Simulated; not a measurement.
Start of a relaxation of GaS on SnS2 (SnS2 octahedral (1T); with S of the lower layer towards S of the upper; layers strained to one cell):

```yaml
crystal:
  lattice:
    - [3.66429, 0.00000, 0.00000]
    - [-1.83214, 3.17337, 0.00000]
    - [0.00000, 0.00000, 28.70000]
  atoms:
    - { symbol: S, position: [0.66667, 0.33333, 0.31359] }
    - { symbol: Sn, position: [0.00000, 0.00000, 0.36516] }
    - { symbol: S, position: [0.33333, 0.66667, 0.41672] }
    - { symbol: S, position: [0.00000, 0.00000, 0.52474] }
    - { symbol: Ga, position: [0.66667, 0.33333, 0.56272] }
    - { symbol: Ga, position: [0.66667, 0.33333, 0.64843] }
    - { symbol: S, position: [0.00000, 0.00000, 0.68641] }
```

The numbers are results of PBE (plane waves to 420 eV, PAW), not measurements. No spin–orbit coupling. Its k-point mesh 9×9×1, Fermi–Dirac width 0.01 eV. A dipole correction is on.

Without a dispersion term the force test is met over a range of spacings. Held fixed: the whole cell; free forces relaxed under 0.012 eV/Å.

### Question
What does it relax into, and how much energy is released?

### Answer
The energy falls by 0.046 eV, and the end has space group P3m1, which the start had and the run cannot lower; the largest move of an atom within the cell is 0.634 Å (S1).

```yaml
crystal:
  lattice:
    - [3.66429, 0.00000, 0.00000]
    - [-1.83214, 3.17337, 0.00000]
    - [0.00000, 0.00000, 28.70000]
  atoms:
    - { symbol: S, position: [0.66667, 0.33333, 0.29151] }
    - { symbol: Sn, position: [0.00000, 0.00000, 0.34346] }
    - { symbol: S, position: [0.33333, 0.66667, 0.39542] }
    - { symbol: S, position: [0.00000, 0.00000, 0.54160] }
    - { symbol: Ga, position: [0.66667, 0.33333, 0.57877] }
    - { symbol: Ga, position: [0.66667, 0.33333, 0.66493] }
    - { symbol: S, position: [0.00000, 0.00000, 0.70209] }
```
